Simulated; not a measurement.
Start of a relaxation of rutile SnO2 (1 0 0) on 4H silicon carbide (1 0 0) (film strained to the substrate, started from cuts of the bulks and a machine-learned relaxation; slabs Si18C18 and Sn10O24, which can lie off the formulas), prepared with a machine-learned potential:

```xyz
70
Lattice="10.1293 0.0000 0.0072 0.0000 3.0941 -0.0108 -0.8249 1.1926 26.9873" Properties=species:S:1:pos:R:3 pbc="T T T"
Si     5.1023     2.4632     2.4623
Si    -0.0347     2.4974     2.5889
Si     7.7198     0.8615     1.4040
Si     2.3213     2.4496     0.8412
C      6.9717     2.4197     2.3183
C      1.8809     2.4831     2.6196
C      9.4256     0.9529     1.9475
C      4.2394     2.4193     0.6992
Si     5.0914     0.9441     5.1216
Si     0.0052     0.9498     5.2623
Si     7.6177     2.4759     4.1341
Si     2.5353     0.9402     3.5037
C      6.9781     0.9383     5.0730
C      1.9091     0.9467     5.2881
C      9.5038     2.4926     4.4201
C      4.4365     0.9244     3.3499
Si     5.0857     2.5087     7.7646
Si     0.0431     2.5105     7.9520
Si     7.6315     0.9626     6.8663
Si     2.5460     2.4956     6.1770
C      6.9938     2.5141     7.7490
C      1.9251     2.4809     7.9868
C      9.5275     0.9607     7.0698
C      4.4425     2.4962     5.9913
Si     5.0901     1.0060    10.3807
Si     0.0616     0.9909    10.6841
Si     7.6711     2.5250     9.5098
Si     2.5660     0.9255     8.9216
C      6.9806     0.9756    10.3699
C      1.9438     0.8581    10.7703
C      9.5518     2.5322     9.7579
C      4.4501     0.9628     8.6017
Si     7.4108     1.0800    12.1103
Si     2.7845     2.3819    11.6003
C      9.2164     1.2081    12.3925
C      4.4748     2.5701    11.0457
Sn     4.9912     3.1408    17.3741
Sn     0.1008     3.1411    17.6502
Sn     7.6758     1.5138    15.1180
Sn     2.3635     1.6609    15.0697
O      6.8171     3.5386    13.5013
O      1.1499     3.2169    14.7213
O      9.4827     1.5790    13.5285
O      2.9386     1.9531    13.1272
O      6.0514     1.5858    16.3557
O      1.1414     1.6040    16.8941
O      8.6348     3.0613    15.9616
O      3.6471     3.1986    15.8072
Sn     5.2110     3.1703    22.4936
Sn    -0.1474     3.1892    22.2512
Sn     7.4926     1.5927    19.8514
Sn     2.6109     1.5998    20.0537
O      6.5435     3.1351    18.8453
O      1.6266     3.1454    19.1278
O      9.0861     1.5859    18.4187
O      4.0884     1.5981    18.3974
O      6.0883     1.6164    21.4532
O      0.9143     1.6263    21.3520
O      8.4796     3.1471    20.7514
O      3.6060     3.1515    20.9957
Sn     7.7268     1.7352    25.0391
Sn     2.4229     1.6457    24.5860
O      6.5823     3.2535    24.0728
O      1.4709     3.1870    23.6454
O      9.0192     1.6581    23.1818
O      4.1455     1.6297    23.3953
O      6.5861     1.8949    26.8274
O      1.1271     2.0917    27.2223
O      8.8899     3.2927    25.5868
O      4.0584     3.4536    26.6782
```

These are PBE (plane waves to 420 eV, PAW) values and carry that method's errors. No spin–orbit coupling; the runs are not spin-polarised. Its k-point mesh 3×7×1, Fermi–Dirac width 0.05 eV.

Held fixed: cell quantities a, b, gamma; free forces relaxed under 0.04 eV/Å.

Question: What does it relax into, and how much energy is released?

Answer: The energy falls by 3.033 eV, and the end has space group P1.

```xyz
70
Lattice="10.1275 -0.0015 -0.1884 -0.0002 3.0939 -0.0379 -1.3451 0.9512 25.6359" Properties=species:S:1:pos:R:3 pbc="T T T"
Si     4.6165     2.2778     2.0583
Si    -0.4053     2.2890     2.2020
Si     7.2186     0.7176     1.0600
Si     1.7902     2.2602     0.1383
C      6.4777     2.2727     1.8701
C      1.4416     2.2869     2.0190
C      8.9864     0.7333     1.5029
C      3.7364     2.2605     0.4020
Si     4.6516     0.7578     4.7333
Si    -0.4052     0.7905     4.8542
Si     7.1582     2.2888     3.6865
Si     2.1036     0.7520     2.9407
C      6.5458     0.7461     4.6234
C      1.4910     0.7849     4.7722
C      9.0619     2.3214     3.8152
C      3.9957     0.7417     2.9742
Si     4.6915     2.3195     7.3736
Si    -0.3456     2.4123     7.4932
Si     7.2252     0.7494     6.3939
Si     2.1421     2.3451     5.6639
C      6.5947     2.2869     7.2686
C      1.5470     2.3954     7.5012
C      9.1312     0.8376     6.4495
C      4.0397     2.3152     5.6088
Si     4.7840     0.7410    10.0586
Si    -0.3457     1.0560    10.2418
Si     7.2815     2.2357     9.0091
Si     2.1915     0.8662     8.4447
C      6.6601     0.6443     9.9603
C      1.5391     0.9745    10.3280
C      9.1728     2.5233     9.0760
C      4.0955     0.7834     8.2976
Si     7.5906     0.1053    11.5051
Si     2.2453     2.5445    11.1545
C      8.7481     1.5668    11.6697
C      4.1032     2.2929    10.7773
Sn     4.8750     3.0997    16.4027
Sn    -0.0270     3.0923    16.6749
Sn     7.5623     1.5652    14.2685
Sn     2.2364     1.4557    14.0427
O      6.7711     3.1215    12.9490
O      1.4307     2.9473    12.8434
O      9.1986     1.5966    12.9814
O      3.6214     2.2493    12.1987
O      5.7799     1.5463    15.3602
O      0.7927     1.5216    15.5644
O      8.3216     3.1160    15.3280
O      3.2709     3.0415    14.9273
Sn     5.2158     3.1546    21.3591
Sn    -0.1580     3.1543    21.3247
Sn     7.4908     1.5777    18.7755
Sn     2.5132     1.5778    19.0385
O      6.5282     3.1132    17.7846
O      1.6056     3.1112    17.9849
O      9.2018     1.5605    17.5104
O      3.9969     1.5624    17.4388
O      6.0043     1.5947    20.3008
O      0.8430     1.5952    20.3749
O      8.3969     3.1368    19.7624
O      3.4893     3.1371    19.9755
Sn     7.6656     1.6386    23.8842
Sn     2.5151     1.6346    23.5097
O      6.8191     3.1713    22.7510
O      1.5613     3.1708    22.6228
O      9.1718     1.6193    22.2467
O      4.2400     1.6198    22.3746
O      5.9686     1.6464    25.0589
O      0.6232     1.6541    24.9943
O      8.7740     3.1983    24.8256
O      3.1729     3.1993    24.9394
```
